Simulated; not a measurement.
Input:

```
PbTe
1.0
    4.44136     0.00000     0.00000
    2.22068     3.84633     0.00000
    2.22068    -1.28211     3.82089
Te Pb
1 1
Cartesian
  2.22068   1.28211   1.91045
  0.00000   0.00000   0.00000
```

No spin polarisation.

Method: PBEsol/PAW, without spin-orbit coupling. k-mesh 9×9×9 (Γ-centred); smearing 0.05 eV (Fermi–Dirac).

Question: What smallest direct gap does the calculation give?

Answer: 0.50 eV.

Question: Predict the band gap.

Answer: 0.18 eV.

With Pb and Te present, leaving out spin-orbit coupling can change the band edges. The cells carry an imposed strain or load. Whether these cells are dynamically stable was not tested. The cell was made from PbTe in the rock salt structure (space group Fm-3m, No. 225) by this change: biaxial strain −2.50 %, plane normal [111], relaxed out of plane. A zero or small gap of PbTe under biaxial strain −2.50 %, plane normal [111], relaxed out of plane can be the functional's error rather than a property of the material.
